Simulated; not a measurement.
## Zn(O,S): Zn$_{2}$OS

A 32-atom cell of Zn(O,S) started in the wurtzite structure, site fractions O 0.500, S 0.500, short-range order -0.25 in the first shell of the mixed sites (0 is random, a negative value favours unlike neighbours), space group P1 at the end.

The mixing enthalpy is taken against the end members in the wurtzite type (which need not be the stable form of ZnS), relaxed in the same cell and mesh.

All values below come from PBE (plane waves to 420 eV, PAW). Spin–orbit coupling is left out; PBE gaps are too small against experiment. Its k-point mesh 4×4×2, Fermi–Dirac width 0.01 eV.

```
Property                                                                                                Value
----------------------------------------------------------  -------------------------------------------------
volume per atom                                                                                      15.88 Å³
S–Zn bonds                                                       2.323 Å on average, from 2.278 to 2.367 (32)
O–Zn bonds                                                       2.049 Å on average, from 1.984 to 2.105 (32)
mixing enthalpy per site of the mixed sublattice                                                      160 meV
departure of the mean lattice parameter from Vegard's line  under 0.15 %, inside the noise of the relaxations
PBE gap over the mesh and listed points off it                                                        0.77 eV
gap bowing from this cell (PBE)                                                                        2.6 eV
```

```xyz
32
Lattice="7.1004 -0.0169 0.0129 -3.5648 6.1881 -0.0014 0.0209 0.0095 11.5797" Properties=species:S:1:pos:R:3 pbc="T T T"
Zn    -0.1825     1.9224     0.1250
Zn    -0.1523     1.9937     5.6865
Zn    -2.0014     5.0468     0.1793
Zn    -1.9200     5.0715     5.9820
Zn     3.6922     2.1583    -0.1051
Zn     3.7112     2.1346     5.9023
Zn     1.9597     5.2354    -0.1869
Zn     1.9012     5.2383     5.6323
Zn     1.6380     0.9312     2.7053
Zn     1.9435     0.9485     8.5135
Zn    -0.1360     4.0425     2.6091
Zn    -0.1830     4.2293     8.6381
Zn     5.4669     1.1118     3.0726
Zn     5.1832     1.1248     8.8641
Zn     3.7425     4.2001     3.1900
Zn     3.6902     4.0344     8.7678
O     -0.0340     2.0172     2.1574
S     -0.0225     2.0590     7.9601
O     -1.8402     5.1361     2.1817
O     -1.8249     5.1413     7.9857
S      3.6010     2.1157     2.1997
O      3.6095     2.0824     7.9950
S      1.8899     5.1785     2.1638
S      1.8059     5.1802     7.9726
S      1.8120     0.9998     5.0604
S      1.7929     0.9940    10.8555
S     -0.0587     4.1479     4.9378
S     -0.0290     4.1172    10.9600
O      5.3116     1.0361     5.0873
O      5.3211     1.0428    10.8726
O      3.5884     4.1081     5.2065
O      3.6062     4.1020    10.8010
```
